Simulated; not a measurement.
Cost and result by functional for the surface energy, mean of two unlike faces, of the (100) surface of tetragonal PbTiO3 in its 1x1 cell (cut with top plane O + Pb, bottom plane 2 O + Ti), relaxed from an ideal cut (the real face may reconstruct), with unlike faces, outermost plane spacing 1.92 Å in the ideal cut, in the program (plane waves, PAW). The slab keeps PBE's bulk cell, 3.84 by 4.78 Å in the plane: PBE stretches the polar axis far beyond that of real PbTiO3, and all values here are for this stretched crystal. Single points on the PBE structure, on one kind of machine; costs are rough ratios of the slab run's core time (references not counted) to the cheapest single point. r2SCAN's cost holds its higher cutoff (500 against 420 eV). Differences are taken against HSE06 for comparison alone: no measured value is at hand, so the table doesn't rank accuracy. HSE06 ran on a coarser k-mesh, which lowers its cost and carries part of its shift.

Set-up: 20 atoms, O12Pb4Ti4, 13.4 Å thick at the start; mesh 7x6x1; 0.025 eV smearing; dipole correction on; all atoms relaxed; start symmetry kept, larger cells not searched; no spin, no spin-orbit, no U. These notes are the PBE run's.

```json
[
 {"functional": "RPBE", "relative cost": "1", "surface energy, mean of two unlike faces, (J/m²)": "0.42", "less HSE06 (J/m²)": "-0.27"},
 {"functional": "LDA", "relative cost": "1", "surface energy, mean of two unlike faces, (J/m²)": "0.92", "less HSE06 (J/m²)": "0.22"},
 {"functional": "PBEsol", "relative cost": "1", "surface energy, mean of two unlike faces, (J/m²)": "0.76", "less HSE06 (J/m²)": "0.06"},
 {"functional": "r2SCAN", "relative cost": "2", "surface energy, mean of two unlike faces, (J/m²)": "0.80", "less HSE06 (J/m²)": "0.10"},
 {"functional": "HSE06", "relative cost": "9", "surface energy, mean of two unlike faces, (J/m²)": "0.69", "less HSE06 (J/m²)": "0.00"},
 {"functional": "PBE (the relaxed run's value)", "relative cost": "–", "surface energy, mean of two unlike faces, (J/m²)": "0.60", "less HSE06 (J/m²)": "-0.09"}
]
```

The values span 0.50 J/m², while the single points' costs differ by a factor of roughly 9. Differences are of unrounded values.

The program is an electronic-structure code.
